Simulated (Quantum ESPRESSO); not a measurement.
# Quantum ESPRESSO run on AlNi (Pm-3m, 2 atoms in the cell): self-consistent single point

Method of the run: PBE, GBRV 1.5 ultrasoft (PBE) pseudopotentials (plane waves; Quantum ESPRESSO).

Input as run:

```fortran
&control
 calculation = 'scf'
 prefix = 'pwscf'
 outdir = './out'
 pseudo_dir = './'
 tprnfor = .true.
 tstress = .true.
/
&system
 ibrav = 1
 A = 2.8651430000
 nat = 2
 ntyp = 2
 ecutwfc = 50
 ecutrho = 400
 occupations = 'smearing'
 smearing = 'gaussian'
 degauss = 0.0147
/
&electrons
 conv_thr = 1.0d-10
/
ATOMIC_SPECIES
Al    26.9815  al_pbe_v1.uspp.F.UPF
Ni    58.6934  ni_pbe_v1.4.uspp.F.UPF
ATOMIC_POSITIONS alat
Al    0.5000000000    0.5000000000    0.5000000000
Ni    0.0000000000    0.0000000000    0.0000000000
K_POINTS automatic
8 8 8  0 0 0
```

Log, with long lists cut:

```
     G-vector sticks info
     --------------------
     sticks:   dense  smooth     PW     G-vecs:    dense   smooth      PW
     Sum         941     473    145                21559     7521    1365

     bravais-lattice index     =            1
     lattice parameter (alat)  =       5.4143  a.u.
     unit-cell volume          =     158.7214 (a.u.)^3
     number of atoms/cell      =            2
     number of atomic types    =            2
     number of electrons       =        21.00
     number of Kohn-Sham states=           15
     kinetic-energy cutoff     =      50.0000  Ry
     charge density cutoff     =     400.0000  Ry
     scf convergence threshold =      1.0E-10
     mixing beta               =       0.7000
     number of iterations used =            8  plain     mixing
     Exchange-correlation=  SLA  PW   PBX  PBC
                           (   1   4   3   4   0   0   0)

     crystal axes: (cart. coord. in units of alat)
               a(1) = (   1.000000   0.000000   0.000000 )
               a(2) = (   0.000000   1.000000   0.000000 )
               a(3) = (   0.000000   0.000000   1.000000 )

     reciprocal axes: (cart. coord. in units 2 pi/alat)
               b(1) = (  1.000000  0.000000  0.000000 )
               b(2) = (  0.000000  1.000000  0.000000 )
               b(3) = (  0.000000  0.000000  1.000000 )

     ./al_pbe_v1.uspp.F.UPF
     Pseudo is Ultrasoft + core correction, Zval =  3.0
     Using radial grid of  893 points,  3 beta functions with:
     Q(r) pseudized with  8 coefficients,  rinner =    0.900   0.900   0.900
                                                       0.900   0.900

     ./ni_pbe_v1.4.uspp.F.UPF
     Pseudo is Ultrasoft + core correction, Zval = 18.0
     Using radial grid of  865 points,  6 beta functions with:
     Q(r) pseudized with 10 coefficients,  rinner =    0.980   0.980   0.980
                                                       0.980   0.980

     atomic species   valence    mass     pseudopotential
     Al                3.00    26.98150     Al( 1.00)
     Ni               18.00    58.69340     Ni( 1.00)

     48 Sym. Ops., with inversion, found

   Cartesian axes

     site n.     atom                  positions (alat units)
         1        Al     tau(   1) = (   0.5000000   0.5000000   0.5000000  )
         2        Ni     tau(   2) = (   0.0000000   0.0000000   0.0000000  )

     number of k points=    35  Gaussian smearing, width (Ry)=  0.0147
                       cart. coord. in units 2pi/alat
        k(    1) = (   0.0000000   0.0000000   0.0000000), wk =   0.0039062
        k(    2) = (   0.0000000   0.0000000   0.1250000), wk =   0.0234375
        k(    3) = (   0.0000000   0.0000000   0.2500000), wk =   0.0234375
   [... 32 lines left out ...]

     Dense  grid:    21559 G-vectors     FFT dimensions: (  36,  36,  36)

     Smooth grid:     7521 G-vectors     FFT dimensions: (  25,  25,  25)

     Initial potential from superposition of free atoms

     starting charge      18.9975, renormalised to      21.0000

     Self-consistent Calculation

     iteration #  1     ecut=    50.00 Ry     beta= 0.70
     Davidson diagonalization with overlap
     ethr =  1.00E-02,  avg # of iterations =  5.9

     total energy              =    -314.41582074 Ry
     estimated scf accuracy    <      54.19115624 Ry

     iteration #  2     ecut=    50.00 Ry     beta= 0.70
     Davidson diagonalization with overlap
     ethr =  1.00E-02,  avg # of iterations =  3.5

     total energy              =    -349.89455034 Ry
     estimated scf accuracy    <      76.19603414 Ry

     iteration #  3     ecut=    50.00 Ry     beta= 0.70
     Davidson diagonalization with overlap
     ethr =  1.00E-02,  avg # of iterations =  2.5

     total energy              =    -350.51987669 Ry
     estimated scf accuracy    <      14.01462006 Ry

   [... 19 blocks of this kind left out ...]

     iteration # 23     ecut=    50.00 Ry     beta= 0.70
     Davidson diagonalization with overlap
     ethr =  7.76E-11,  avg # of iterations =  2.1

     total energy              =    -350.08077392 Ry
     estimated scf accuracy    <          7.8E-10 Ry

     iteration # 24     ecut=    50.00 Ry     beta= 0.70
     Davidson diagonalization with overlap
     ethr =  3.69E-12,  avg # of iterations =  1.4

     End of self-consistent calculation

          k = 0.0000 0.0000 0.0000 (   949 PWs)   bands (ev):

   -89.2803 -49.6855 -49.6855 -49.6855   2.7749  10.7978  10.7978  12.5381
    12.5381  12.5381  19.6219  19.6219  19.6219  22.2954  22.2954

          k = 0.0000 0.0000 0.1250 (   952 PWs)   bands (ev):

   -89.2800 -49.6891 -49.6852 -49.6852   3.0665  10.7624  10.8645  12.4145
    12.4145  12.5510  17.4464  20.0027  20.0027  22.3072  24.1333

   [... 33 blocks of this kind left out ...]

     the Fermi energy is    14.0404 ev

!    total energy              =    -350.08077392 Ry
     estimated scf accuracy    <          5.4E-11 Ry
     smearing contrib. (-TS)   =      -0.00164634 Ry
     internal energy E=F+TS    =    -350.07912758 Ry

     The total energy is F=E-TS. E is the sum of the following terms:
     one-electron contribution =    -261.47974177 Ry
     hartree contribution      =     141.94905484 Ry
     xc contribution           =     -40.04876980 Ry
     ewald contribution        =    -190.49967084 Ry

     convergence has been achieved in  24 iterations

     Forces acting on atoms (cartesian axes, Ry/au):

     atom    1 type  1   force =     0.00000000    0.00000000    0.00000000
     atom    2 type  2   force =     0.00000000    0.00000000    0.00000000

     Total force =     0.000000     Total SCF correction =     0.000000

          total   stress  (Ry/bohr**3)                   (kbar)     P=       52.69
   0.00035820   0.00000000   0.00000000           52.69        0.00        0.00
   0.00000000   0.00035820   0.00000000            0.00       52.69        0.00
   0.00000000   0.00000000   0.00035820            0.00        0.00       52.69

   JOB DONE.
```

The run converged in 24 iterations.

The starting cell comes from a database of computed structures (which also holds hypothetical and non-ambient phases and stackings), without a prior relaxation at this level. Its lattice was rescaled by a random factor within 2.5 % of one. Spin polarisation is off. With a pressure of about 5 GPa the cell is away from its equilibrium volume at this level.
